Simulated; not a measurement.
# Convergence series on a (101) slab of NiAl (cut from a parent of space group no. 221; 6 atoms in the cell)

```
CELL_PARAMETERS angstrom
      2.89000     0.00000     0.00000
      0.00000     4.08708     0.00000
      0.00000     0.00000    16.08710
ATOMIC_POSITIONS crystal
  Al 0.50421 0.43363 0.37235
  Al 0.47872 0.93310 0.50025
  Al 0.50658 0.43954 0.62847
  Ni 0.00666 0.92429 0.37331
  Ni 0.99346 0.43957 0.49735
  Ni 0.01038 0.92077 0.62828
```

Method of the run: PBE, PAW files (plane waves).

The starting cell has typed, rounded lattice constants, without a prior relaxation at this level. The slab is cut from that crystal, and its faces are unrelaxed. Its atoms were displaced at random. Spin polarisation is off.

Held fixed: basis.ecutwfc = 420 eV; kpoints.mp_grid.grid = 15 11 1; hamiltonian.xc = pbe; hamiltonian.pseudopotentials = {kind: paw} (the program's default PAW files); scf.occupations.method = fermi_dirac; scf.occupations.width = 0.1 eV.

ΔF is the free energy per atom less that of the last row (28.0).

The series runs over vacuum between outermost atoms (Å) = 3.0; 4.0; 5.0; 6.0; 8.0; 10.0; 12.0; 15.0; 18.0; 22.0; 28.0.

### Question
From which setting on does the energy stay within 2 meV/atom of the last one?

### Answer
From vacuum between outermost atoms (Å) = 8.0 on; the one before it is off by 2.5 meV/atom.

### Question
From which setting on does the largest force stay within 0.02 eV/Å of the last one?

### Answer
From vacuum between outermost atoms (Å) = 6.0 on; the one before it is off by 0.046 eV/Å. The value it settles on is 0.839 eV/Å at this level of theory and with the other settings as held.

| vacuum between outermost atoms (Å) | ΔF (meV/atom) | largest force (eV/Å) | plane waves | iterations |
|---|---|---|---|---|
| 3.0 | -192.2 | 0.496 | 1651 | 11 |
| 4.0 | -61.8 | 0.607 | 1863 | 11 |
| 5.0 | -12.5 | 0.793 | 2103 | 12 |
| 6.0 | -2.5 | 0.830 | 2341 | 12 |
| 8.0 | -0.04 | 0.838 | 2789 | 12 |
| 10.0 | 0.02 | 0.839 | 3279 | 12 |
| 12.0 | 0.00 | 0.839 | 3721 | 12 |
| 15.0 | 0.00 | 0.838 | 4403 | 12 |
| 18.0 | 0.00 | 0.839 | 5069 | 12 |
| 22.0 | 0.00 | 0.839 | 6027 | 12 |
| 28.0 | 0.00 | 0.839 | 7423 | 12 |

Left out of this page: 1 run of the series outside the window shown, repeating another row's setting, or not comparable.

Keys are those of the program.
